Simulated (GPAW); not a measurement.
Several settings converged on a (110) slab of BP (cut from a parent of space group no. 216; 8 atoms in the cell)

```
BP
1.0
    4.56270     0.00000     0.00000
    0.00000     3.22632     0.00000
    0.00000     0.00000    18.83939
B P
4 4
Cartesian
  0.00000   2.41974   8.61311
  2.28135   0.80658   7.00000
  0.00000   2.41974  11.83939
  2.28135   0.80658  10.22629
  1.14068   2.41974   7.00000
  3.42203   0.80658   8.61311
  1.14068   2.41974  10.22629
  3.42203   0.80658  11.83939
```

Base method: PBE, GPAW PAW datasets PBE (gpaw-data 1.0.1) (plane waves; GPAW 25.7.0).

Base settings: mode = pw; ecut = 950 eV; xc = PBE; kpts = 3 3 1; mesh shift (steps) = 0 0 0; occupations.name = fermi-dirac; occupations.width = 0.05 eV; nbands = -12; symmetry.symmorphic = false; symmetry.tolerance = 0.0005.

The count of work is k-points × plane waves × bands × iterations; it is no time. Core times come from one kind of shared machine, to one figure; runs under 30 s give none.

**The vacuum**

The mesh stays at the base's, so the ladder's end is converged at best in this setting alone.

Only quantities that move along the ladder and can be compared are tabulated.

| vacuum between outermost atoms (Å) | free energy less the last step's (meV/atom) | largest difference of a force vector from the last step's (eV/Å) | count of work / last | core time / last (rough) |
|---|---|---|---|---|
| 3.0 | -26.03 | 1.499 | 0.21 | 0.2 |
| 5.0 | 1.43 | 0.087 | 0.32 | 0.4 |
| 7.0 | -0.16 | 0.009 | 0.31 | 0.3 |
| 14.0 | 0.02 | 0.001 | 0.49 | 0.6 |
| 30.0 | 0.00 | 0.000 | 1.0 | 1 |

Smallest vacuum between outermost atoms (Å) that holds the forces within 0.01 eV/Å of the last step, with all finer ones: 7.0, at 0.31 of the last step's count of work and about 0.3 of the last step's time; the step before is off by 0.087 eV/Å.

Smallest vacuum between outermost atoms (Å) that holds the free energy within 0.5 meV/atom of the last step, with all finer ones: 7.0, at 0.31 of the last step's count of work and about 0.3 of the last step's time; the step before is off by 1.4 meV/atom.

**The k-point mesh**

Only quantities that move along the ladder and can be compared are tabulated.

| kpts | free energy less the last step's (meV/atom) | largest difference of a force vector from the last step's (eV/Å) | count of work / last | core time / last (rough) |
|---|---|---|---|---|
| 2 2 1 | 231.93 | 0.335 | 0.27 | 0.3 |
| 3 3 1 | 52.04 | 0.242 | 0.27 | 0.4 |
| 3 4 1 | 15.91 | 0.059 | 0.40 | 0.4 |
| 4 6 1 | 1.64 | 0.031 | 0.80 | 0.8 |
| 5 8 1 | 0.00 | 0.000 | 1.0 | 1 |

Coarsest kpts that holds the forces within 0.02 eV/Å: not settled: the last two steps still differ by 0.031 eV/Å, over half the tolerance, so the ladder does not show it.

Coarsest kpts that holds the free energy within 5 meV/atom of the last step, with all finer ones: 4 6 1; the step before is off by 16 meV/atom.

**The plane-wave cutoff**

The mesh stays at the base's, so the ladder's end is converged at best in this setting alone.

Only quantities that move along the ladder and can be compared are tabulated.

| ecut | free energy less the last step's (meV/atom) | count of work / last | core time / last (rough) |
|---|---|---|---|
| 475 eV | 10.39 | 0.13 | 0.09 |
| 665 eV | 6.32 | 0.22 | 0.1 |
| 950 eV | 1.20 | 0.35 | 0.3 |
| 1140 eV | 0.25 | 0.47 | 0.3 |
| 1900 eV | 0.00 | 1.0 | 1 |

Coarsest ecut that holds the free energy within 1 meV/atom of the last step, with all finer ones: 1140 eV, at about 0.3 of the last step's time; the step before is off by 1.2 meV/atom.

On the base run: the starting cell has typed, rounded lattice constants, without a prior relaxation at this level. The slab is cut from that crystal, and its faces are unrelaxed. Its lattice was rescaled by up to half a per cent. Spin polarisation is off, though cut faces can carry moments; the slab shows no gap. In the base run, forces exceed 1 eV/Å. Without a gap this mesh is coarse (it stands for a supercell whose shortest in-plane vector is 10 Å).
